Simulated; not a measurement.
Starting geometry of a relaxation of a model of amorphous Al₃₀O₃₃N₈, as a machine-learned potential (CHGNet) and a short ab initio anneal left it, thermal displacements included (the thermostat lags, so the frame can be far hotter than the set 300 K). It is a model cell: composition and starting density were chosen by hand, and all elements were melted together.

```xyz
71
Lattice="9.1047 0.0000 0.0000 0.0000 9.1047 0.0000 0.0000 0.0000 9.1047" Properties=species:S:1:pos:R:3 pbc="T T T"
Al     2.6115     5.3961     1.5685
Al     8.9093     1.6518     5.4154
Al     6.1791     2.4585     5.3096
Al     0.2378     6.6623     3.5158
Al     5.4728     5.0525     3.1618
Al     7.1756     6.1646     5.6237
Al     2.3617     6.2558     4.7155
Al     8.4004     4.0816     7.0686
Al     4.7580     4.9819     6.0718
Al     4.3905     7.8015     2.8004
Al     5.6394     5.2396     8.8586
Al     0.5303     7.2047     0.6170
Al     1.6593     1.6726     7.5046
Al     6.9558     6.9285     1.6190
Al     1.4943     2.5722     2.8826
Al     2.2360     5.0449     7.4875
Al     8.7625     0.3497     2.1254
Al     2.9963     2.9402     5.4641
Al     7.9798     3.7285     3.7978
Al     6.6697     2.4745     0.3591
Al     0.3375     7.6920     6.6405
Al     4.0488     8.9455     5.6540
Al     3.1848     7.2325     8.6049
Al     5.4783     8.5923     8.6990
Al     8.0048     0.4049     8.3023
Al     4.5819     1.6735     3.2217
Al     2.7835     0.3446     1.0530
Al     0.4159     3.7722     0.3968
Al     6.9497     8.7091     4.4456
Al     3.8508     2.9905     0.5172
O      7.8960     3.7383     8.7293
O      8.6299     5.8160     6.5835
O      3.3858     2.8698     3.6637
O      6.2897     3.3748     3.5280
O      2.3863     3.5696     1.3541
O      6.3270     0.9188     8.0627
O      2.0443     7.6774     0.7308
O      5.5428     5.8055     4.8676
O      8.4507     7.7207     8.4045
O      4.5272     8.1353     7.1821
O      1.1107     7.4851     4.7580
O      9.0544     3.3325     2.2140
O      1.9180     6.9729     7.2627
O      1.1981     1.1528     1.9128
O      3.0200     1.5364     8.7920
O      4.1855     8.4099     0.6528
O      2.8838     1.3329     6.0554
O      7.8988     1.2618     0.8675
O      0.9177     5.4692     0.5708
O      6.3545     5.0899     1.6366
O      1.6497     5.5201     3.2330
O      3.5779     7.6483     4.3376
O      7.5587     7.8352     5.8058
O      1.0933     2.7935     4.6840
O      6.2339     6.9874     9.0684
O      5.4495     3.4636     8.8448
O      8.2915     0.6519     4.0376
O      4.0727     6.0259     2.3637
O      4.7600     3.2214     6.0981
O      5.1556     2.2074     1.5249
O      6.2364     5.4538     7.1982
O      8.0337     5.3681     4.0594
O      3.5445     0.3503     2.6355
N      5.5631     0.9425     4.8465
N      1.0102     3.5764     7.7882
N      0.2548     0.6252     6.8913
N      8.7001     7.5080     2.1248
N      7.7352     3.0856     5.7265
N      6.1745     7.8625     3.0431
N      3.5731     5.3172     8.8892
N      2.8857     4.9568     5.8103
```

Calculation: PBE, scalar-relativistic without spin-orbit coupling (plane waves to 420 eV, PAW). Sampling: the zone centre alone; Fermi-Dirac width 0.02 eV; no spin polarisation. The cell may change its volume, not its shape.

Bonds are counted up to Al-Al 2.66 Å, Al-O 2.24 Å, Al-N 2.20 Å, O-O 1.58 Å, O-N 1.64 Å, N-N 1.70 Å. Two cations that share two anions don't count as bonded, nor two that share one unless they lie closer than Al-Al 2.59 Å.

**Question.** What does the relaxation do?

**Answer.** The energy falls by 149 meV/atom in 10 steps, and the largest force component goes from 5.36 to 0.009 eV/Å. Self-consistency was reached. The volume changes by +3.9 %, to 784.5 Å³ (the energy change holds a step of up to some meV/atom where a fresh plane-wave basis is taken at the new cell). Stress components of up to 1.7 GPa stay. Mean coordination at one set of cut-offs (metal atoms count anions alone where O, N, F or Cl are present): Al 4.37 to 4.30, O 3.03 to 3.00, N 3.88 to 3.75.

**Question.** How do the atoms move (Å, apart from the cell's own change and a common shift)?

**Answer.** 
| atom | dx | dy | dz |
|---|---|---|---|
| O37 | -0.22 | 0.40 | -0.29 |
| Al21 | -0.26 | -0.41 | -0.04 |
| O51 | 0.13 | 0.43 | -0.11 |
| O52 | -0.01 | 0.01 | 0.43 |
| O41 | -0.31 | -0.22 | 0.20 |
| Al10 | -0.03 | -0.21 | 0.35 |
| N70 | -0.04 | 0.38 | 0.01 |
| O61 | -0.35 | 0.08 | -0.04 |
| Al26 | 0.10 | -0.31 | -0.11 |
| O60 | 0.03 | -0.34 | -0.03 |
| O50 | 0.14 | 0.28 | -0.15 |
| O63 | 0.03 | -0.31 | 0.13 |
| N66 | 0.04 | 0.31 | 0.10 |
| Al8 | 0.19 | -0.26 | 0.04 |
| O33 | 0.08 | -0.29 | -0.09 |
| Al23 | -0.08 | 0.23 | -0.20 |
| O32 | -0.12 | -0.27 | 0.10 |
| O31 | 0.00 | -0.30 | 0.04 |
| Al5 | 0.27 | 0.04 | -0.10 |
| O40 | -0.26 | 0.13 | 0.00 |
| Al11 | -0.16 | 0.22 | 0.07 |
| O45 | -0.16 | 0.03 | 0.22 |
| O44 | 0.16 | -0.08 | 0.20 |
| Al15 | 0.25 | 0.08 | -0.04 |
| O58 | 0.09 | -0.14 | 0.20 |
| O38 | 0.09 | -0.22 | -0.12 |
| Al6 | -0.14 | -0.16 | 0.15 |
| O39 | 0.14 | 0.12 | -0.18 |
| O35 | 0.19 | 0.07 | 0.14 |
| O55 | 0.02 | 0.24 | 0.02 |
| O56 | -0.19 | 0.13 | 0.08 |
| Al24 | -0.06 | 0.03 | -0.23 |
| Al22 | -0.05 | 0.22 | 0.05 |
| N65 | 0.21 | -0.01 | 0.10 |
| N68 | 0.14 | -0.07 | -0.17 |
| Al12 | -0.15 | -0.04 | -0.17 |
| Al20 | -0.12 | -0.16 | -0.10 |
| Al18 | 0.03 | 0.06 | -0.21 |
| Al14 | -0.06 | 0.21 | 0.01 |
| O43 | -0.17 | -0.14 | 0.03 |
| O54 | 0.13 | -0.13 | -0.11 |
| Al13 | 0.14 | 0.12 | 0.08 |
| Al3 | -0.03 | 0.09 | -0.18 |
| Al25 | 0.18 | 0.05 | -0.07 |
| Al2 | 0.18 | -0.04 | -0.08 |
| O42 | 0.14 | 0.07 | 0.11 |
| Al30 | 0.05 | -0.17 | 0.08 |
| N67 | -0.04 | 0.14 | -0.12 |
| O48 | 0.09 | -0.17 | -0.02 |
| O46 | -0.06 | 0.05 | -0.17 |
| O59 | 0.02 | 0.00 | -0.19 |
| Al27 | -0.04 | -0.10 | 0.15 |
| O47 | 0.04 | 0.10 | 0.14 |
| Al7 | -0.02 | 0.12 | 0.13 |
| Al28 | -0.08 | 0.06 | 0.15 |
| Al19 | 0.17 | 0.02 | -0.03 |
| O53 | -0.11 | -0.10 | -0.06 |
| N64 | -0.09 | -0.09 | -0.08 |
| O62 | 0.02 | 0.12 | -0.09 |
| Al17 | 0.07 | 0.05 | 0.11 |
| Al4 | -0.08 | -0.04 | -0.10 |
| Al29 | -0.11 | 0.03 | -0.04 |
| Al16 | 0.00 | 0.06 | 0.10 |
| O36 | 0.10 | 0.00 | 0.04 |
| O49 | -0.03 | 0.04 | 0.09 |
| Al9 | -0.09 | -0.04 | -0.01 |
| O34 | 0.07 | 0.02 | -0.06 |
| N71 | -0.03 | -0.09 | -0.01 |
| O57 | 0.01 | 0.03 | -0.09 |
| Al1 | 0.07 | 0.05 | -0.02 |
| N69 | -0.07 | -0.02 | 0.00 |
